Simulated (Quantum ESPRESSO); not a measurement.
## Quantum ESPRESSO run on CdSnAs2 (P-4m2, 4 atoms in the cell): self-consistent single point

Method: PBEsol, GBRV 1.5 ultrasoft (PBESOL) pseudopotentials (plane waves; Quantum ESPRESSO 7.5).

The input file:

```fortran
&control
    calculation = 'scf'
    outdir = './work'
    pseudo_dir = './'
    verbosity = 'high'
    tprnfor = .true.
    tstress = .true.
/
&system
    ibrav = 6
    A = 4.358540000
    C = 6.192460000
    nat = 4
    ntyp = 3
    ecutwfc = 40
    ecutrho = 200
    occupations = 'smearing'
    smearing = 'cold'
    degauss = 0.0147
/
&electrons
    conv_thr = 1.0e-11
/
ATOMIC_SPECIES
Cd   112.4140  cd_pbesol_v1.uspp.F.UPF
Sn   118.7100  sn_pbesol_v1.4.uspp.F.UPF
As    74.9216  as_pbesol_v1.uspp.F.UPF
ATOMIC_POSITIONS angstrom
Cd    0.000000000    0.000000000    0.000000000
Sn    2.179270000    2.179270000    3.096230000
As    0.000000000    2.179270000    1.537092421
As    2.179270000    0.000000000    4.655367579
K_POINTS automatic
9 9 7  0 0 0
```

Output (repeated stretches shortened):

```
     G-vector sticks info
     --------------------
     sticks:   dense  smooth     PW     G-vecs:    dense   smooth      PW
     Sum        1085     869    249                37945    27171    4289

     bravais-lattice index     =            6
     lattice parameter (alat)  =       8.2364  a.u.
     unit-cell volume          =     793.8563 (a.u.)^3
     number of atoms/cell      =            4
     number of atomic types    =            3
     number of electrons       =        36.00
     number of Kohn-Sham states=           22
     kinetic-energy cutoff     =      40.0000  Ry
     charge density cutoff     =     200.0000  Ry
     scf convergence threshold =      1.0E-11
     mixing beta               =       0.7000
     number of iterations used =            8  plain     mixing
     Exchange-correlation= SLA  PW   PSX  PSC
                           (   1   4  10   8   0   0   0)

     crystal axes: (cart. coord. in units of alat)
               a(1) = (   1.000000   0.000000   0.000000 )
               a(2) = (   0.000000   1.000000   0.000000 )
               a(3) = (   0.000000   0.000000   1.420765 )

     reciprocal axes: (cart. coord. in units 2 pi/alat)
               b(1) = (  1.000000  0.000000  0.000000 )
               b(2) = (  0.000000  1.000000  0.000000 )
               b(3) = (  0.000000  0.000000  0.703846 )

     ./cd_pbesol_v1.uspp.F.UPF
     Pseudo is Ultrasoft + core correction, Zval = 12.0
     Using radial grid of  889 points,  6 beta functions with:
     Q(r) pseudized with  6 coefficients,  rinner =    1.000   1.000   1.000
                                                       1.000   1.000

     ./sn_pbesol_v1.4.uspp.F.UPF
     Pseudo is Ultrasoft + core correction, Zval = 14.0
     Using radial grid of  891 points,  6 beta functions with:
     Q(r) pseudized with  8 coefficients,  rinner =    1.350   1.350   1.350
   [... lines left out ...]
         3        As     tau(   3) = (   0.0000000   0.5000000   0.3526622  )
         4        As     tau(   4) = (   0.5000000   0.0000000   1.0681025  )

   Crystallographic axes

     site n.     atom                  positions (cryst. coord.)
         1        Cd     tau(   1) = (  0.0000000  0.0000000  0.0000000  )
         2        Sn     tau(   2) = (  0.5000000  0.5000000  0.5000000  )
         3        As     tau(   3) = (  0.0000000  0.5000000  0.2482200  )
         4        As     tau(   4) = (  0.5000000  0.0000000  0.7517800  )

     number of k points=    60  Marzari-Vanderbilt smearing, width (Ry)=  0.0147
                       cart. coord. in units 2pi/alat
        k(    1) = (   0.0000000   0.0000000   0.0000000), wk =   0.0035273
        k(    2) = (   0.0000000   0.0000000   0.1005495), wk =   0.0070547
        k(    3) = (   0.0000000   0.0000000   0.2010989), wk =   0.0070547
   [... 57 lines left out ...]

     Dense  grid:    37945 G-vectors     FFT dimensions: (  40,  40,  54)

     Smooth grid:    27171 G-vectors     FFT dimensions: (  36,  36,  48)

     Initial potential from superposition of free atoms

     starting charge      34.4995, renormalised to      36.0000

     negative rho (up, down):  1.993E-02 0.000E+00
     Self-consistent Calculation

     iteration #  1     ecut=    40.00 Ry     beta= 0.70
     Davidson diagonalization with overlap

---- Real-time Memory Report at c_bands before calling an iterative solver
           164 MiB given to the printing process from OS
           105 MiB allocation reported by mallinfo(arena+hblkhd)
------------------
     ethr =  1.00E-02,  avg # of iterations =  2.8

     negative rho (up, down):  1.829E-02 0.000E+00

     total energy              =    -353.00036315 Ry
     estimated scf accuracy    <       0.82152488 Ry

     iteration #  2     ecut=    40.00 Ry     beta= 0.70
     Davidson diagonalization with overlap

---- Real-time Memory Report at c_bands before calling an iterative solver
           246 MiB given to the printing process from OS
           119 MiB allocation reported by mallinfo(arena+hblkhd)
------------------
     ethr =  2.28E-03,  avg # of iterations =  2.1

     negative rho (up, down):  1.934E-02 0.000E+00

     total energy              =    -353.30557354 Ry
   [... lines left out ...]
     estimated scf accuracy    <       0.00507682 Ry

   [... 8 blocks of this kind left out ...]

     iteration # 12     ecut=    40.00 Ry     beta= 0.70
     Davidson diagonalization with overlap

---- Real-time Memory Report at c_bands before calling an iterative solver
           253 MiB given to the printing process from OS
           126 MiB allocation reported by mallinfo(arena+hblkhd)
------------------
     ethr =  1.00E-13,  avg # of iterations = 11.8

     negative rho (up, down):  1.957E-02 0.000E+00

     total energy              =    -353.37349464 Ry
     estimated scf accuracy    <          1.6E-11 Ry

     iteration # 13     ecut=    40.00 Ry     beta= 0.70
     Davidson diagonalization with overlap

---- Real-time Memory Report at c_bands before calling an iterative solver
           253 MiB given to the printing process from OS
           126 MiB allocation reported by mallinfo(arena+hblkhd)
------------------
     ethr =  1.00E-13,  avg # of iterations =  1.5

     negative rho (up, down):  1.957E-02 0.000E+00
     End of self-consistent calculation

          k = 0.0000 0.0000 0.0000 (  3395 PWs)   bands (ev):

   -15.7248 -15.7236 -15.7236 -15.7047 -15.6681  -6.0025  -4.6020  -2.3128
    -2.3128  -2.2096  -2.1273  -2.0255  -0.3055   3.3203   3.3203   4.9817
     5.7743   5.9545   5.9545   6.8377   8.0505   9.2901

     occupation numbers
     1.0000   1.0000   1.0000   1.0000   1.0000   1.0000   1.0000   1.0000
     1.0000   1.0000   1.0000   1.0000   1.0000   1.0000   1.0000   1.0000
     0.6682   0.1241   0.1241   0.0000   0.0000   0.0000

          k = 0.0000 0.0000 0.1005 (  3415 PWs)   bands (ev):

   -15.7248 -15.7236 -15.7236 -15.7047 -15.6681  -5.9660  -4.6555  -2.3142
    -2.3142  -2.2317  -2.1273  -2.1115  -0.0626   3.3803   3.3803   4.3974
     5.7755   5.7755   6.2705   6.8974   8.1734   9.5365

     occupation numbers
     1.0000   1.0000   1.0000   1.0000   1.0000   1.0000   1.0000   1.0000
     1.0000   1.0000   1.0000   1.0000   1.0000   1.0000   1.0000   1.0000
     0.6638   0.6638   0.0002   0.0000   0.0000   0.0000

   [... 58 blocks of this kind left out ...]

     the Fermi energy is     5.8471 ev

!    total energy              =    -353.37349464 Ry
     estimated scf accuracy    <          5.9E-13 Ry
     smearing contrib. (-TS)   =       0.00059250 Ry
     internal energy E=F+TS    =    -353.37408713 Ry

     The total energy is F=E-TS. E is the sum of the following terms:
     one-electron contribution =    -122.54858758 Ry
     hartree contribution      =      83.97030735 Ry
     xc contribution           =    -144.02228251 Ry
     ewald contribution        =    -170.77352439 Ry

     convergence has been achieved in  13 iterations

     negative rho (up, down):  1.957E-02 0.000E+00

     Forces acting on atoms (cartesian axes, Ry/au):

     atom    1 type  1   force =     0.00000000    0.00000000    0.00000000
     atom    2 type  2   force =     0.00000000    0.00000000    0.00000000
     atom    3 type  3   force =     0.00000000    0.00000000   -0.00565611
     atom    4 type  3   force =     0.00000000    0.00000000    0.00565611

     Total force =     0.007999     Total SCF correction =     0.000000

     negative rho (up, down):  1.957E-02 0.000E+00
          total   stress  (Ry/bohr**3)                   (kbar)     P=      -24.02
  -0.00017429   0.00000000   0.00000000          -25.64        0.00        0.00
   0.00000000  -0.00017429   0.00000000            0.00      -25.64        0.00
   0.00000000   0.00000000  -0.00014129            0.00        0.00      -20.78

   JOB DONE.
```

The run converged in 13 iterations.

The starting cell comes from a database of computed structures, without a prior relaxation at this level. It is a hypothetical ordering of Cd and Sn in layers, not the chalcopyrite structure (I-42d) in which CdSnAs2 is known. The run gives no clean gap (levels at the Fermi energy touch, overlap or are partly filled at this smearing), which alone does not show that the compound is a metal.

Cost on one core of a shared machine: roughly 2 min.
